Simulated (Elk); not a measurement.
Elk run on MnAs (P6_3/mmc, 4 atoms in the cell): self-consistent single point.

Computed with PBE, all-electron FP-LAPW, Elk's shipped species files, APW+lo basis with extra local orbitals in Elk.

The change in words: lattice scaled by 0.98. Reference geometry:
```
CELL_PARAMETERS angstrom
      3.70738     0.00000     0.00000
     -1.85369     3.21069     0.00000
      0.00000     0.00000     5.65507
ATOMIC_POSITIONS crystal
  Mn 0.00000 0.00000 0.00000
  Mn 0.00000 0.00000 0.50000
  As 0.66667 0.33333 0.75000
  As 0.33333 0.66667 0.25000
```
Moments meant for the start (each program seeds them in its own way; μB, in the order of the atoms Mn Mn As As): 4.0 4.0 0.0 0.0.

Reference input (self-consistent single point, DFT, PBE, all-electron FP-LAPW, Elk's shipped species files, APW+lo basis with extra local orbitals): xctype = 20; spinpol = true; rgkmax = 8; swidth = 0.00367493 Ha; ngridk = 7 7 4; reducebf = 0.8; tforce = true; gmaxvr = 18 1/bohr; lmaxapw = 10; lmaxo = 8; nxlo = 2; lorbcnd = true. This run's input differs from it in these lines:

```diff
@@ -52,8 +52,8 @@
 scale
-  7.005936626
+  6.86581727
 
 avec
-    1.0000000000   -0.0000000002    0.0000000000
-   -0.4999999998    0.8660254039    0.0000000000
-    0.0000000000    0.0000000000    1.5253529295
+    1.0000000000   -0.0000000021    0.0000000000
+   -0.4999999981    0.8660254049    0.0000000000
+    0.0000000000    0.0000000000    1.5253531561
```

Output, abridged:

```
│ Self-consistent loop started │
│ Loop number : 1 │
 total energy                :     -6855.06888688
 total moment                :    5.333452520
│ Loop number : 2 │
 total energy                :     -6854.82421999
 total moment                :    5.346153915
RMS change in Kohn-Sham potential (target) :    3.900107355     (  0.1000000000E-05)
Absolute change in total energy (target)   :   0.2446668919     (  0.1000000000E-03)
│ Loop number : 3 │
 total energy                :     -6875.83408444
 total moment                :    3.188296493
RMS change in Kohn-Sham potential (target) :    2.508583580     (  0.1000000000E-05)
   [... lines left out ...]
│ Loop number : 26 │
 total energy                :     -6839.61644889
 total moment                :    5.530905811
RMS change in Kohn-Sham potential (target) :   0.1715085106E-05 (  0.1000000000E-05)
Absolute change in total energy (target)   :   0.1726608389E-05 (  0.1000000000E-03)
│ Loop number : 27 │
 total energy                :     -6839.61635490
 total moment                :    5.529830675
RMS change in Kohn-Sham potential (target) :   0.5960593136E-06 (  0.1000000000E-05)
Absolute change in total energy (target)   :   0.9441984184E-04 (  0.1000000000E-03)
Convergence targets achieved

│ Loop number : 28 │

Energies :
 Fermi                       :     0.327824080724
 xc effective B-field        :    -0.296985138090
 external B-field            :      0.00000000000
 total energy                :     -6839.61648977
 (external B-field energy excluded from total)

Density of states at Fermi energy :    76.20186003
 (states/Hartree/unit cell)

Estimated indirect band gap :   0.1762258054E-02
 from k-point      1 to k-point      4
Estimated direct band gap   :   0.6878661531E-02
 at k-point     21

Charges :
 core                        :    56.00000000
 valence                     :    60.00000000
 interstitial                :    6.249843143
 muffin-tins (core leakage)
  species :    1 (Mn)
   atom    1                 :    23.63286676     (  0.8949285757E-11)
   [... lines left out ...]
 total moment                :    5.529798352
   [... lines left out ...]
   total force               :    -0.00000000    0.00000000    0.00000000
   total magnitude           :     0.00000000
  atom :    2
   Hellmann-Feynman          :     0.00000000   -0.00000000   -0.00000000
   IBS                       :    -0.00000000    0.00000000    0.00000000
   total force               :     0.00000000   -0.00000000   -0.00000000
   total magnitude           :     0.00000000
```

The run converged in 28 iterations. The count includes the last loop, which Elk runs after its targets are met. Against the reference run the free energy goes down by 15.7 meV/atom and the size of the net moment goes from 1.52 to 1.38 μB/atom.

The starting cell comes from a database of computed structures (which also holds hypothetical and non-ambient phases and stackings), without a prior relaxation at this level. Its lattice was rescaled by a random factor within 2.5 % of one. For this run, on top of that: lattice scaled by 0.98. The magnetic order is the one reached from the typed start; others were not searched systematically. Values depend on the basis (sphere radii, cutoffs, local orbitals), which need not be converged. The log's line on a gap gives a spacing of levels on this mesh, which the program prints for metals too.

Cost on one core of a shared machine: roughly 7 min.
